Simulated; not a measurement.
Starting geometry of a relaxation of a model of amorphous Si₁₂B₂₄N₄₀, as a machine-learned potential (CHGNet) left it. It is a model cell: composition and starting density were chosen by hand, and all elements were melted together.

```xyz
76
Lattice="9.7071 0.0000 0.0000 0.0000 9.7071 0.0000 0.0000 0.0000 9.7071" Properties=species:S:1:pos:R:3 pbc="T T T"
Si     9.6458     8.0212     7.7992
Si     6.9675     2.2318     0.3582
Si     9.0451     5.5680     5.9048
Si     4.6684     3.1255     1.1587
Si     9.4521     1.9779     0.4335
Si     4.7733     7.0414     0.3210
Si     6.5667     7.1589     2.8123
Si     5.7817     4.5552     5.4566
Si     8.2252     9.5549     2.1354
Si     5.7880     9.6460     4.1596
Si     1.1798     5.3840     7.6020
Si     2.2258     3.1396     2.1809
B      0.7453     1.4916     2.7283
B      0.9638     5.6584     0.8374
B      3.7271     4.9386     6.2982
B      7.8234     5.1108     4.0855
B      3.5176     0.4576     7.3422
B      6.6093     7.1762     5.4745
B      3.4451     4.3045     3.6705
B      2.4014     2.0094     9.4076
B      7.3861     6.6079     9.3257
B      8.6514     3.5642     7.9483
B      5.6959     6.3191     7.5770
B      3.1810     0.7149     3.3884
B      6.0423     0.5602     6.7538
B      0.7154     5.1613     3.3040
B      8.4900     0.4623     6.4374
B      1.2845     0.1366     6.3890
B      7.0261     2.1048     5.2293
B      2.1424     7.3207     9.1295
B      4.6455     0.8729     9.0036
B      7.1686     8.3292     7.6335
B      7.0748     4.9053     1.5226
B      8.7405     6.6320     1.6294
B      8.4116     0.8454     4.0079
B      1.7286     0.1089     9.0500
N      8.0929     0.9687     0.8233
N      7.9821     5.7962     0.6642
N      9.3367     5.0695     4.2782
N      5.8941     1.1497     5.4734
N      1.3189     5.9688     9.2776
N      0.4727     2.6422     1.8520
N      2.9621     3.0174     0.4966
N      4.0092     3.4669     2.6649
N      2.5853     0.2995     6.3279
N      6.2270     7.9185     4.3449
N      9.5338     0.4902     3.1549
N      7.3360     0.0219     7.1985
N      3.4844     7.3586     9.1134
N      0.0129     9.4650     6.7351
N      9.3879     4.3878     7.1992
N      4.9309     0.4259     7.6522
N      1.0779     1.3715     9.2958
N      6.9099     3.4746     4.9183
N      0.3816     5.9852     2.0371
N      7.1906     0.4796     3.3384
N      8.4015     1.4234     5.3594
N      3.1282     0.7855     8.8451
N      8.3316     2.8460     9.0399
N      4.1361     4.6214     4.8745
N      2.0079     4.5474     3.2819
N      6.0029     6.3610     8.9870
N      7.0533     5.4356     2.8988
N      2.1492     1.5363     3.0283
N      8.1180     7.8396     2.1327
N      5.3131     1.7204     0.2065
N      8.1018     7.7275     8.5957
N      6.2643     7.4808     6.8464
N      5.3173     7.2687     1.7986
N      1.2653     8.4862     8.8623
N      4.2789     0.0766     3.4992
N      0.3113     6.7028     6.7664
N      7.3522     5.8870     5.3430
N      2.5415     4.8872     6.9402
N      6.3745     3.7094     1.0954
N      5.1192     5.2105     6.8951
```

Method: PBE, scalar-relativistic without spin-orbit coupling (plane waves to 420 eV, PAW). Sampling: the zone centre alone; Fermi-Dirac width 0.02 eV; no spin polarisation. The cell is held.

Neighbours within Si-Si 2.60 Å, Si-B 2.28 Å, Si-N 2.10 Å, B-B 1.97 Å, B-N 1.84 Å, N-N 1.70 Å count as bonded. Two cations that share two anions don't count as bonded, nor two that share one unless they lie closer than Si-Si 2.38 Å, Si-B 2.09 Å, B-B 1.80 Å.

### Question
What does the relaxation do?

### Answer
The energy falls by 24 meV/atom in 12 steps, and the largest force component goes from 1.36 to 0.018 eV/Å. The run converged. Stress components of up to 2.8 GPa stay. Mean coordination at one set of cut-offs (metal atoms count anions alone where O, N, F or Cl are present): Si 4.00 to 4.00, B 2.83 to 2.92, N 2.90 to 2.95. A later run seeded with moments lost them.

### Question
Which 6 atoms move most, and how (Å, apart from the cell's own change and a common shift)?

### Answer

```csv
atom,dx,dy,dz
N49,-0.10,0.00,0.44
B34,-0.22,-0.27,0.24
N63,0.37,0.06,-0.12
N69,-0.17,-0.25,0.25
N54,0.08,0.14,-0.21
B22,0.14,0.09,0.17
```
